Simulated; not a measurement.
The reference is Ti in the hcp (Mg type) structure (space group P6_3/mmc, No. 194; a = 2.9398 Å, c = 4.6540 Å; relaxed with 0.1 eV smearing). Axes: x lies along a and z along c of the hexagonal cell.

All numbers come from PBE, spin-orbit coupling left out.

Before the change:

Shortest interatomic distance: 2.880 Å
Band gap: zero

The change: tensor shear ε_xz = +0.57 % (engineering shear γ = 0.0114); the atoms relax in the strained cell.

Problem. How does this affect the stress, energy relative to the base, shortest interatomic distance and band gap?

Solution. The stress (xx, yy, zz, yz, xz, xy; compression positive) is (0.0, 0.0, 0.0, 0.0, -0.5, 0.0) GPa; the energy hardly moves; the shortest interatomic distance falls by 0.0135 Å (2.880 Å → 2.867 Å); the band gap stays zero.

No phonon test of stability was made. The final runs are not spin-polarised.
